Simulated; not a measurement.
Data:

```yaml
crystal:
  lattice:
    - [0.00000, 2.20161, 2.20161]
    - [2.20161, 0.00000, 2.20161]
    - [2.20161, 2.20161, 0.00000]
  atoms:
    - { symbol: N, position: [0.75000, 0.75000, 0.75000] }
    - { symbol: Al, position: [0.00000, 0.00000, 0.00000] }
```

No spin polarisation.

0.427 holes added to each cell, a density of 2.0×10^22 cm⁻³, with a uniform compensating background at fixed cell and a 300 K Fermi–Dirac width.

Level of theory: PBE (PAW, no SOC). k-mesh 30×30×30 (Γ-centred); smearing 0.0259 eV (Fermi–Dirac).

Task: What Fermi level relative to the doped band's edge (positive inside the band; to 0.05 eV) does the calculation give?

Result: +0.40 eV.

Task: What gap between the host's bands does the calculation give?

Result: 4.12 eV.

Task: What gap character does the calculation give?

Result: Indirect, Γ → X.

Carriers are added with a uniform compensating background; total energy and stress of such cells depend on the potential's zero and are not compared; many-body gap narrowing is missing at this level. Whether these cells are dynamically stable was not tested. The cell was made from AlN in the zinc blende structure (space group F-43m, No. 216) by this change: holes 2.0×10^22 cm⁻³. This is not the structure that AlN has at room temperature and ambient pressure.
